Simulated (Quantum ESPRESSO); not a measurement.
Input and output of a self-consistent single point for the (100) slab of Ba2H3I (cut from a parent of space group no. 164; 6 atoms in the cell) (Quantum ESPRESSO)

Method of the run: LDA (PZ), GBRV 1.5 ultrasoft (LDA) pseudopotentials (plane waves; Quantum ESPRESSO).

This input was run:

```fortran
&control
  calculation = 'scf'
  prefix = 'scf'
  outdir = './work'
  pseudo_dir = './'
  tprnfor = .true.
  tstress = .true.
/
&system
  ibrav = 0
  nat = 6
  ntyp = 3
  ecutwfc = 40
  ecutrho = 200
  occupations = 'smearing'
  smearing = 'fd'
  degauss = 0.0036749
/
&electrons
  conv_thr = 1.0d-10
  mixing_beta = 0.4
/
ATOMIC_SPECIES
Ba   137.3270  ba_lda_v1.uspp.F.UPF
H      1.0080  h_lda_v1.4.uspp.F.UPF
I    126.9045  i_lda_v1.uspp.F.UPF
CELL_PARAMETERS bohr
   8.52969082     0.00000000     0.00000000
   0.00000000    15.26700665     0.00000000
   0.00000000     0.00000000    31.38078069
ATOMIC_POSITIONS crystal
Ba    0.25000000    0.68472000    0.42153500
Ba    0.25000000    0.31528000    0.57846500
H     0.25000000    0.35610000    0.42153500
H     0.25000000    0.64390000    0.57846500
H     0.75000000    0.50000000    0.50000000
I     0.75000000    0.00000000    0.50000000
K_POINTS automatic
3 2 1  0 0 0
```

Log, with long lists cut:

```
     Message from routine setup:
     using ibrav=0 with symmetry is DISCOURAGED, use correct ibrav instead
     G-vector sticks info
     --------------------
     sticks:   dense  smooth     PW     G-vecs:    dense   smooth      PW
     Sum        2071    1659    463               195239   139545   20213

     bravais-lattice index     =            0
     lattice parameter (alat)  =       8.5297  a.u.
     unit-cell volume          =    4086.4946 (a.u.)^3
     number of atoms/cell      =            6
     number of atomic types    =            3
     number of electrons       =        30.00
     number of Kohn-Sham states=           19
     kinetic-energy cutoff     =      40.0000  Ry
     charge density cutoff     =     200.0000  Ry
     scf convergence threshold =      1.0E-10
     mixing beta               =       0.4000
     number of iterations used =            8  plain     mixing
     Exchange-correlation= SLA  PZ   NOGX NOGC
                           (   1   1   0   0   0   0   0)

     crystal axes: (cart. coord. in units of alat)
               a(1) = (   1.000000   0.000000   0.000000 )
               a(2) = (   0.000000   1.789866   0.000000 )
               a(3) = (   0.000000   0.000000   3.679006 )

     reciprocal axes: (cart. coord. in units 2 pi/alat)
               b(1) = (  1.000000  0.000000  0.000000 )
               b(2) = (  0.000000  0.558701  0.000000 )
               b(3) = (  0.000000  0.000000  0.271813 )

     ./ba_lda_v1.uspp.F.UPF
     Pseudo is Ultrasoft + core correction, Zval = 10.0
     Using radial grid of  907 points,  7 beta functions with:
     Q(r) pseudized with  6 coefficients,  rinner =    1.700   1.700   1.700
                                                       1.700   1.700   1.700
                                                       1.700

     ./h_lda_v1.4.uspp.F.UPF
     Pseudo is Ultrasoft, Zval =  1.0
     Using radial grid of  615 points,  2 beta functions with:
     Q(r) pseudized with  8 coefficients,  rinner =    0.700

     ./i_lda_v1.uspp.F.UPF
     Pseudo is Ultrasoft + core correction, Zval =  7.0
     Using radial grid of  893 points,  6 beta functions with:
     Q(r) pseudized with  8 coefficients,  rinner =    1.500   1.500   1.500
                                                       1.500   1.500

     atomic species   valence    mass     pseudopotential
     Ba               10.00   137.32700     Ba( 1.00)
     H                 1.00     1.00800     H ( 1.00)
     I                 7.00   126.90450     I ( 1.00)

      4 Sym. Ops., with inversion, found ( 2 have fractional translation)

   Cartesian axes

     site n.     atom                  positions (alat units)
         1        Ba     tau(   1) = (   0.2500000   1.2255573   1.5508296  )
         2        Ba     tau(   2) = (   0.2500000   0.5643091   2.1281760  )
         3        H      tau(   3) = (   0.2500000   0.6373714   1.5508296  )
         4        H      tau(   4) = (   0.2500000   1.1524949   2.1281760  )
         5        H      tau(   5) = (   0.7500000   0.8949332   1.8395028  )
         6        I      tau(   6) = (   0.7500000   0.0000000   1.8395028  )

     number of k points=     4  Fermi-Dirac smearing, width (Ry)=  0.0037
                       cart. coord. in units 2pi/alat
        k(    1) = (   0.0000000   0.0000000   0.0000000), wk =   0.3333333
        k(    2) = (   0.0000000  -0.2793505   0.0000000), wk =   0.3333333
        k(    3) = (   0.3333333   0.0000000   0.0000000), wk =   0.6666667
        k(    4) = (   0.3333333  -0.2793505   0.0000000), wk =   0.6666667

     Dense  grid:   195239 G-vectors     FFT dimensions: (  40,  72, 144)

     Smooth grid:   139545 G-vectors     FFT dimensions: (  36,  64, 128)

     Initial potential from superposition of free atoms

     starting charge      29.9745, renormalised to      30.0000

     negative rho (up, down):  1.980E-01 0.000E+00

     Self-consistent Calculation

     iteration #  1     ecut=    40.00 Ry     beta= 0.40
     Davidson diagonalization with overlap
     ethr =  1.00E-02,  avg # of iterations =  2.0

     negative rho (up, down):  1.931E-01 0.000E+00

     total energy              =    -208.84545682 Ry
     estimated scf accuracy    <       0.70985927 Ry

     iteration #  2     ecut=    40.00 Ry     beta= 0.40
     Davidson diagonalization with overlap
     ethr =  2.37E-03,  avg # of iterations =  2.0

     negative rho (up, down):  1.879E-01 0.000E+00

     total energy              =    -208.90875349 Ry
     estimated scf accuracy    <       0.06176613 Ry

     iteration #  3     ecut=    40.00 Ry     beta= 0.40
     Davidson diagonalization with overlap
     ethr =  2.06E-04,  avg # of iterations =  5.5

     negative rho (up, down):  1.835E-01 0.000E+00

     total energy              =    -208.92061868 Ry
     estimated scf accuracy    <       0.01297105 Ry

   [... 7 blocks of this kind left out ...]

     iteration # 11     ecut=    40.00 Ry     beta= 0.40
     Davidson diagonalization with overlap
     ethr =  9.02E-12,  avg # of iterations =  2.8

     negative rho (up, down):  1.808E-01 0.000E+00

     total energy              =    -208.92460143 Ry
     estimated scf accuracy    <          5.2E-10 Ry

     iteration # 12     ecut=    40.00 Ry     beta= 0.40
     Davidson diagonalization with overlap
     ethr =  1.73E-12,  avg # of iterations =  2.8

     negative rho (up, down):  1.808E-01 0.000E+00

     End of self-consistent calculation

          k = 0.0000 0.0000 0.0000 ( 17453 PWs)   bands (ev):

   -29.1550 -29.1302 -14.4221 -14.3855 -14.2818 -14.2205 -14.1859 -14.0427
   -13.2333  -4.0526  -3.3444  -3.0486  -2.9662  -1.6180  -1.1433   0.2547
     0.4642   1.1644   1.2302

          k = 0.0000-0.2794 0.0000 ( 17458 PWs)   bands (ev):

   -29.1546 -29.1306 -14.4445 -14.3993 -14.2170 -14.2044 -14.1895 -14.0899
   -13.2251  -4.2526  -3.3850  -2.9687  -2.4365  -1.8724  -0.9753  -0.2941
     0.7619   0.9536   1.3168

   [... 2 blocks of this kind left out ...]

     the Fermi energy is    -0.6338 ev

!    total energy              =    -208.92460143 Ry
     estimated scf accuracy    <          9.9E-11 Ry
     smearing contrib. (-TS)   =      -0.00002156 Ry
     internal energy E=F+TS    =    -208.92457987 Ry

     The total energy is F=E-TS. E is the sum of the following terms:
     one-electron contribution =    -284.28495941 Ry
     hartree contribution      =     144.91143984 Ry
     xc contribution           =    -104.55531708 Ry
     ewald contribution        =      35.00425678 Ry

     convergence has been achieved in  12 iterations

     negative rho (up, down):  1.808E-01 0.000E+00

     Forces acting on atoms (cartesian axes, Ry/au):

     atom    1 type  1   force =     0.00000000   -0.03141183    0.07650344
     atom    2 type  1   force =     0.00000000    0.03141183   -0.07650344
     atom    3 type  2   force =     0.00000000    0.01932740    0.01672161
     atom    4 type  2   force =     0.00000000   -0.01932740   -0.01672161
     atom    5 type  2   force =     0.00000000    0.00000000    0.00000000
     atom    6 type  3   force =     0.00000000    0.00000000    0.00000000

     Total force =     0.122414     Total SCF correction =     0.000025

     negative rho (up, down):  1.808E-01 0.000E+00
          total   stress  (Ry/bohr**3)                   (kbar)     P=      -14.01
  -0.00003126   0.00000000   0.00000000           -4.60        0.00        0.00
   0.00000000  -0.00014116   0.00001456            0.00      -20.77        2.14
   0.00000000   0.00001456  -0.00011322            0.00        2.14      -16.66

   JOB DONE.
```

The run converged in 12 iterations.

The starting cell comes from a database of computed structures (which also holds hypothetical and non-ambient phases and stackings), without a prior relaxation at this level. The slab is cut from that crystal, and its faces are unrelaxed. Its lattice was rescaled by up to half a per cent. Spin polarisation is off, though cut faces can carry moments; a gap of a slab can lie between surface states. Forces in this geometry exceed 1 eV/Å.

Cost on one core of a shared machine: roughly 2 min.
